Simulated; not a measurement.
Results of PBEsol (plane waves, PAW) for TiO₂ (C2/m, No. 12, 12 atoms in the cell; start mp-554278; a measured phase of this formula has another space group).

Settings: plane-wave cutoff 500 eV, 12×12×6 k mesh (along the axes of the cell as run), gaussian smearing 0.02 eV, no spin polarisation, scalar-relativistic PAW data made under PBE.

Cell (relaxed at this level):

```cif
data_O8Ti4
_chemical_formula_sum 'Ti4 O8'
_space_group_name_H-M_alt 'P 1'
_space_group_IT_number 1
_cell_length_a 6.35941
_cell_length_b 6.35941
_cell_length_c 6.53249
_cell_angle_alpha 106.182
_cell_angle_beta 106.182
_cell_angle_gamma 34.110
loop_
_space_group_symop_operation_xyz
  'x, y, z'
loop_
_atom_site_label
_atom_site_type_symbol
_atom_site_fract_x
_atom_site_fract_y
_atom_site_fract_z
_atom_site_occupancy
Ti1 Ti 0.80495 0.80495 0.71634 1
Ti2 Ti 0.19505 0.19505 0.28366 1
Ti3 Ti 0.10095 0.10095 0.70845 1
Ti4 Ti 0.89905 0.89905 0.29155 1
O1 O 0.05827 0.05827 0.36986 1
O2 O 0.94173 0.94173 0.63014 1
O3 O 0.63822 0.63822 0.70496 1
O4 O 0.36178 0.36178 0.29504 1
O5 O 0.13384 0.13384 0.00340 1
O6 O 0.86616 0.86616 0.99660 1
O7 O 0.73619 0.73619 0.34825 1
O8 O 0.26381 0.26381 0.65175 1
```

Task: What does this level give for the band gap?

Result: 
- band gap = 2.81 eV (on the SCF k mesh)

Note: the relaxation could not lower the start's symmetry, so the cell can be a saddle point above a distorted one.

Computed values are for the static lattice.

It cost about 25 core-minutes (a rough figure) of CPU time.

A start named mp-… is a Materials Project structure, which need not be a measured phase.
